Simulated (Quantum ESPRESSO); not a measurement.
Quantum ESPRESSO run on BeBr₂ (Ibam, 6 atoms in the cell): self-consistent single point.

Method: Wu-Cohen GGA, GBRV 1.5 ultrasoft (PBE) pseudopotentials (plane waves; Quantum ESPRESSO).

```
CELL_PARAMETERS angstrom
     -2.86657     5.29006     2.77871
      2.86657    -5.29006     2.77871
      2.86657     5.29006    -2.77871
ATOMIC_POSITIONS crystal
  Be 0.25000 0.25000 0.00000
  Be 0.75000 0.75000 0.00000
  Br 0.11339 0.20952 0.32291
  Br 0.88661 0.79048 0.67709
  Br 0.38661 0.70952 0.09613
  Br 0.61339 0.29048 0.90387
```

Reference input (self-consistent single point, DFT, PBEsol, plane waves, GBRV 1.5 ultrasoft (PBESOL) pseudopotentials): ecutwfc = 40 Ry; ecutrho = 200 Ry; occupations = smearing; smearing = gaussian; degauss = 0.00147 Ry; potentials = {Be: be_pbesol_v1.4.uspp.F.UPF, Br: br_pbesol_v1.4.uspp.F.UPF}; K_POINTS = automatic 5 5 5 0 0 0; conv_thr = 1e-08 Ry. This run's input differs from it in these lines:

```diff
@@ -17,2 +17,3 @@
   degauss = 0.00147
+  input_dft = 'wc'
 /
@@ -22,4 +23,4 @@
 ATOMIC_SPECIES
-Be     9.0122  be_pbesol_v1.4.uspp.F.UPF
-Br    79.9040  br_pbesol_v1.4.uspp.F.UPF
+Be     9.0122  be_pbe_v1.4.uspp.F.UPF
+Br    79.9040  br_pbe_v1.4.uspp.F.UPF
 CELL_PARAMETERS {angstrom}
```

Log, with long lists cut:

```
     Self-consistent Calculation

     iteration #  1     ecut=    40.00 Ry     beta= 0.70

     Threshold (ethr) on eigenvalues was too large:
     Diagonalizing with lowered threshold

     total energy              =    -243.65635041 Ry
     estimated scf accuracy    <       0.06247785 Ry

     iteration #  2     ecut=    40.00 Ry     beta= 0.70

     total energy              =    -243.66625257 Ry
     estimated scf accuracy    <       0.01097995 Ry

     iteration #  3     ecut=    40.00 Ry     beta= 0.70

     total energy              =    -243.66895250 Ry
     estimated scf accuracy    <       0.00168188 Ry

   [... 2 blocks of this kind left out ...]

     iteration #  6     ecut=    40.00 Ry     beta= 0.70

     total energy              =    -243.66932960 Ry
     estimated scf accuracy    <       0.00000071 Ry

     iteration #  7     ecut=    40.00 Ry     beta= 0.70
     End of self-consistent calculation

     the Fermi energy is     1.6391 ev

!    total energy              =    -243.66932975 Ry
     estimated scf accuracy    <          5.8E-09 Ry
     smearing contrib. (-TS)   =      -0.00000000 Ry
     internal energy E=F+TS    =    -243.66932975 Ry

     convergence has been achieved in   7 iterations

     Forces acting on atoms (cartesian axes, Ry/au):

     atom    1 type  1   force =    -0.00000000   -0.00000000    0.00000000
     atom    2 type  1   force =     0.00000000    0.00000000    0.00000000
     atom    3 type  2   force =    -0.00238337   -0.00228201    0.00000000
     atom    4 type  2   force =     0.00238337    0.00228201   -0.00000000
     atom    5 type  2   force =    -0.00238337    0.00228201    0.00000000
     atom    6 type  2   force =     0.00238337   -0.00228201   -0.00000000

     Total force =     0.006599     Total SCF correction =     0.000134

          total   stress  (Ry/bohr**3)                   (kbar)     P=       -0.99
  -0.00000022   0.00000000   0.00000000           -0.03        0.00        0.00
   0.00000000   0.00000005  -0.00000000            0.00        0.01       -0.00
   0.00000000   0.00000000  -0.00001995            0.00        0.00       -2.93

   JOB DONE.
```

The run converged in 7 iterations. Against the reference run the pressure goes from -0.44 to -0.10 GPa, the largest force goes from 0.125 to 0.085 eV/Å and the gap on the mesh goes from 5.138 to 5.203 eV.

The starting cell comes from a database of computed structures (which also holds hypothetical and non-ambient phases and stackings), without a prior relaxation at this level.

Cost on one core of a shared machine: roughly 2 min.
